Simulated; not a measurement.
GaAs under load (space group Imm2), the program with r2SCAN with spin-orbit coupling, rigid bands. Condition of this run: uniaxial stress along [110] of 1 GPa (compression positive) (the target of the relaxation). Band gap 0.86 eV, N_c = 3.26e17 cm⁻³ and N_v = 5.85e18 cm⁻³ at 300 K, conductivity masses along z (a = (-0.01, 2.82, 2.84) Å; b = (2.82, -0.01, 2.84) Å; c = (2.81, 2.81, 0.00) Å) of 0.0601 mₑ (electrons) and 0.417 mₑ (holes). Take k_BT = 0.02585 eV.

**Question.** Find the intrinsic carrier density and the intrinsic Fermi level.

**Answer.** n_i = √(N_c N_v) exp(−E_g/2k_BT) = 1.38e18 × exp(−16.63) = 8.3e10 cm⁻³. The level lies (k_BT/2) ln(N_v/N_c) = 37 meV from mid-gap (positive towards the conduction band). Each 0.1 eV added to the gap lowers n_i by a factor of 6.9.

**Question.** What thermal injection velocity √(2k_BT/πm) limits a ballistic channel along the direction named?

**Answer.** 2.19e7 cm/s for electrons and 8.33e6 cm/s for holes, a ratio of √(m_h/m_e) = 2.63, for dilute carriers.

Rigid bands with the computed gap; masses take one relaxation time for all states.
